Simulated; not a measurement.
The reference is InSb in the rock salt structure (space group Fm-3m, No. 225; a = 6.088 Å). Axes: x, y, z lie along the cube axes.

Calculations: r2SCAN, no spin-orbit coupling.

One change was made to it. Results:

```csv
quantity,base,after
shortest interatomic distance,3.044 Å,3.010 Å
energy relative to the base (free energy F),0 meV/atom,+18 meV/atom
pressure,0.0 GPa,-2.1 GPa
space group,Fm-3m (No. 225),I4/mmm (No. 139)
```

Name the change that was made. In the biaxial options, the cell is relaxed along the plane normal.
A) biaxial strain +3.01 %, plane normal [001]
B) tensor shear ε_xy = +2.01 %
C) strain tensor (xx, yy, zz, yz, xz, xy) = (−1.43, +2.42, +0.64, −1.01, −1.46, +0.83) %
D) biaxial strain +4.18 %, plane normal [001]

A, biaxial strain +3.01 %, plane normal [001]. For comparison, the energy relative to the base in the other runs: strain tensor (xx, yy, zz, yz, xz, xy) = (−1.43, +2.42, +0.64, −1.01, −1.46, +0.83) % gives +8.1 meV/atom; tensor shear ε_xy = +2.01 % gives +1.1 meV/atom; biaxial strain +4.18 %, plane normal [001] gives +34 meV/atom.

Relaxations can't break the symmetry they start with, and stability was not tested. Rock salt is not the ambient-pressure structure of InSb, which is zinc blende.
